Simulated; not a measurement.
# What biaxial strain −1.44 %, plane normal [001], relaxed out of plane does to Cr

Start from Cr in the bcc (W type) structure (space group Im-3m, No. 229; a = 2.849 Å; not spin-polarised; relaxed with 0.1 eV smearing). Axes: x, y, z lie along the cube axes.

The change: compressive biaxial strain of 1.44 % in the plane normal to [001], as in epitaxy on a mismatched substrate; the out-of-plane cell vector and the atoms relax.

Calculations: unnamed code, PBE, PAW, cutoff 420 eV, no SOC. k-mesh 32×32×32 (Γ-centred); smearing 0.1 eV (Fermi–Dirac).

The volume per atom falls by 0.23 Å³, from 11.56 Å³ to 11.33 Å³ and the space group changes from Im-3m (No. 229) to I4/mmm (No. 139). The energy rises by 8.4 meV/atom and the band gap stays zero. The out-of-plane strain is +0.88 % and the ratio −ε⊥/ε∥ is 0.61. The mean in-plane stress (compression positive) is +8.3 GPa.

Stability against distortions was not tested. Starting moments died away, wholly or in part, for the base; another magnetic solution may exist. All final runs are without spin polarisation. Real Cr is antiferromagnetic at low temperature and ambient pressure, an order that this cell doesn't hold.
